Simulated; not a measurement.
## Input and output of a self-consistent single point for Li₂S (I4mm, 3 atoms in the cell) (unnamed code)

Level of theory: LDA (PW92), default PAW files made with PBE (plane waves; the unnamed code).

Input as run:

Unnamed-code input:
```yaml
crystal:
  lattice:
    - [0.000000, 2.845700, 2.845700]
    - [2.845700, 0.000000, 2.845700]
    - [2.845700, 2.845700, 0.000000]
  atoms:
    - { symbol: Li, position: [0.250000, 0.250000, 0.250000] }
    - { symbol: Li, position: [0.750000, 0.750000, 0.750000] }
    - { symbol: S, position: [0.008785, 0.008785, -0.008785] }
basis:
  ecutwfc: 30.9 Ry
kpoints:
  mp_grid:
    grid: [8, 8, 8]
hamiltonian:
  xc: lda
  pseudopotentials:
    kind: paw
scf:
  occupations:
    method: fermi_dirac
    width: 0.0007 Ry
output:
  forces: true
  eigenvalues: true
  stress: true
```

Output (repeated stretches shortened):

```
WARN dft: RAYON_NUM_THREADS=1 ignored (pool sized by the plan → 1); use --threads N
Pseudopotentials: kind: paw
Pseudopotential: Li, paw, valence charge 3
Pseudopotential: S, paw, valence charge 6
Crystal: 3 atoms, lattice volume = 46.089 Å³
Basis set: ecut = 420.4159175005146 eV, 893 PW (Γ)
Bands: 10, of which v1, the nominal top of the filled ones, is band 6 counted from 1 (5 counted from 0)
Symmetry: 8 space group operations
Space group: I4mm (ITA 107), of the structure as read, at distance tolerance 3.6e-5 Å
k-points: 59 of 512 (time reversal used)
PAW frozen core: S, regenerated for the run's functional, and the local potential with it
Initial density: superposition of atomic densities (neutral atoms: chi_scale 0, normalization atom), corrected by the library's trained network
Initial wavefunctions: pseudopotential atomic-orbital guess
Eigensolver: davidson
Functional: x = slater, c = lda
SCF iter   1: F=—  HF=-1277.036325 eV  |F-HF|=—  |Δ(HF+E_count)|=         —  Δρ=5.93e-3  dr2=9.90e-3  ethr=1.77e-3  ⟨swp⟩=4.2  Hψ=3689  notcnv=0
all-band conjugate gradients solve this SCF's bands
preconditioner: auto → none
SCF iter   2: F=—  HF=-1277.026226 eV  |F-HF|=—  |Δ(HF+E_count)|=   1.01e-2  Δρ=2.60e-3  dr2=1.24e-3  ethr=8.25e-5  ⟨swp⟩=2.0  Hψ=1652  notcnv=0
SCF iter   3: F=—  HF=-1277.024553 eV  |F-HF|=—  |Δ(HF+E_count)|=   1.67e-3  Δρ=6.74e-4  dr2=3.96e-4  ethr=1.03e-5  ⟨swp⟩=2.1  Hψ=1183  notcnv=0
SCF iter   4: F=—  HF=-1277.024421 eV  |F-HF|=—  |Δ(HF+E_count)|=   1.33e-4  Δρ=1.05e-4  dr2=3.28e-6  ethr=3.30e-6  ⟨swp⟩=2.0  Hψ=968  notcnv=0
SCF iter   5: F=—  HF=-1277.024420 eV  |F-HF|=—  |Δ(HF+E_count)|=   7.41e-7  Δρ=1.35e-5  dr2=6.78e-8  ethr=2.74e-8  ⟨swp⟩=2.4  Hψ=820  notcnv=0
SCF iter   6: F=-1277.024420 eV  HF=-1277.024420 eV  |F-HF|=2.28e-10  |Δ(HF+E_count)|=   2.08e-8  Δρ=1.32e-6  dr2=4.08e-10  ethr=5.65e-10  ⟨swp⟩=2.2  Hψ=2005  notcnv=0
SCF 1 converged in 6 iterations: F = -1277.024420 eV  dr2 = 4.08e-10
SCF converged after 6 iterations
Free energy (F): -1277.024420 eV
Harris-Foulkes:  -1277.024420 eV  (|F-HF|=2.28e-10)
Internal energy: -1277.024420 eV  (E = F + TS)
E sigma→0 (E₀):  -1277.024420 eV
Fermi energy:    3.749194 eV
--- Per-component energies (eV) ---
  E_band       = -176.127890
  E_kinetic    = 152.716026
  E_local      = -368.390637  (includes V_loc(G=0)·N_el)
  E_nonlocal   = -36.737911
  E_hartree    = 110.972920
  E_xc         = -118.804471
  E_vxc        = -117.140592  (∫ρ·V_xc dr)
  E_paw        = -605.935440  (= ΣΔE_a)
  E_vpaw       = -28.520680  (= ΣTr[D̂ρ^β])
  E_aug_tail   = 0.000053  (compensation charges beyond the density's cutoff)
  E_ewald      = -410.998157
  E_core_change = 0.153198  (= ΣΔE_core)
  E_smearing   = -0.000000  (= −TS)
  E_closure    = 0.000000  (closes the sum)
  Σ components = -1277.024420   (vs F -1277.024420, Δ=0.00e0)
--- Forces (eV/Å), atoms counted from 1 ---
  atom   1  Li     0.00000000    -0.00000000     0.08762067
  atom   2  Li     0.00000000     0.00000000     0.08762067
  atom   3  S     -0.00000000     0.00000000    -0.17523732
  max |Σ_I F_I| component: 4.02e-6 eV/Å
--- Stress (GPa, compression-positive) ---
       -2.624977       0.000000       0.000000
        0.000000      -2.624977       0.000000
        0.000000       0.000000      -2.662349
  P = ⅓ Tr σ = -2.6374 GPa (-26.374 kbar)
  The stress holds the Pulay correction. Without it, at fixed plane waves, as pw.x and ABINIT print it: P = -2.6438 GPa
--- Band table (eV; the first three rows and the last of 59) ---
  k-point 0: bands = ["-40.9993", "-40.9502", "-8.8303", "2.1626", "2.1626", "2.1699", "6.2367", "8.1758", "8.1797", "8.1797"]
  k-point 1: bands = ["-40.9973", "-40.9519", "-8.7737", "1.5462", "2.0710", "2.0770", "6.6725", "8.3856", "8.4167", "8.5724"]
  k-point 2: bands = ["-40.9916", "-40.9569", "-8.6281", "0.4315", "1.8739", "1.8794", "7.3407", "8.7360", "8.7446", "9.4081"]
  k-point 58: bands = ["-40.9815", "-40.9653", "-8.2700", "-0.0310", "0.6955", "0.6955", "5.3377", "9.1225", "13.0143", "13.0143"]
```

The run converged in 6 iterations.

The starting cell has typed, rounded lattice constants, without a prior relaxation at this level. Its lattice was rescaled by up to half a per cent. One atom was moved a little off its site on purpose. The unnamed code's pressure includes its estimate of the finite-basis (Pulay) stress.
